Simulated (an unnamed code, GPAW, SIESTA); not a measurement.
**One structure in several programs: ZnS (P6_3mc, 8 atoms in the cell)**

Self-consistent single point.

```yaml
crystal:
  lattice:
    - [3.88551, 0.00000, 0.00000]
    - [-1.94276, 3.36495, 0.00000]
    - [0.00000, 0.00000, 12.70290]
  atoms:
    - { symbol: Zn, position: [0.66667, 0.33333, 0.74993] }
    - { symbol: Zn, position: [0.33333, 0.66667, 0.24993] }
    - { symbol: Zn, position: [0.00000, 0.00000, 0.50000] }
    - { symbol: Zn, position: [0.00000, 0.00000, 0.00000] }
    - { symbol: S, position: [0.66667, 0.33333, 0.93773] }
    - { symbol: S, position: [0.33333, 0.66667, 0.43773] }
    - { symbol: S, position: [0.00000, 0.00000, 0.68734] }
    - { symbol: S, position: [0.00000, 0.00000, 0.18734] }
```

Shared settings, as the unnamed code writes them: kpoints.mp_grid.grid = 5 5 2; scf.occupations.method = fixed. Potentials and cutoffs stand in the table.

```tsv
code	model	pressure (GPa)	largest force (eV/Å)	gap on the mesh (eV)	cutoff
SIESTA	GGA PBEsol, numerical atomic orbitals TZP, PseudoDojo PBEsol standard norm-conserving potentials (rewritten from UPF to PSML)	-7.70	0.055	2.051	grid 400 Ry
unnamed code	PBEsol, PAW files made with PBE	-5.15	0.009	1.788	30.9 Ry
GPAW	PBEsol, GPAW PAW datasets PBEsol (made by gpaw-setup)	-5.09	0.009	1.785	800 eV
```

Size of the force on each atom (eV/Å): Sizes of forces hide their directions.

```tsv
code	Zn1	Zn2	Zn3	Zn4	S5	S6	S7	S8
SIESTA	0.015	0.015	0.009	0.009	0.012	0.012	0.055	0.055
unnamed code	0.008	0.008	0.003	0.003	0.009	0.009	0.003	0.003
GPAW	0.009	0.009	0.003	0.003	0.009	0.009	0.003	0.003
```

Gaps are read on the mesh.

The spread over the programs that give each value: pressure within 2.61 GPa; largest force within 0.046 eV/Å; gap on the mesh within 0.266 eV.

SIESTA uses small atom-centred bases, whose incompleteness enters pressures, forces and empty levels differently from a plane-wave cutoff. SIESTA's forces here also don't sum to zero over the cell, a sign of error from its real-space grid, so its largest force is partly a numerical artefact. The unnamed code's pressure is given at a fixed set of plane waves, as the other plane-wave codes print theirs; with its correction for the finite basis it is -5.08 GPa. In the pressure, SIESTA (by 2.58) lies more than 1 GPa from the median of the plane-wave programs. In the gap, SIESTA (by 0.264) lies more than 0.12 eV from the median of the plane-wave programs.

The starting cell comes from a database of computed structures (which also holds hypothetical and non-ambient phases and stackings), without a prior relaxation at this level. Its lattice was rescaled by a random factor within 2.5 % of one.

Keys are those of the unnamed code.
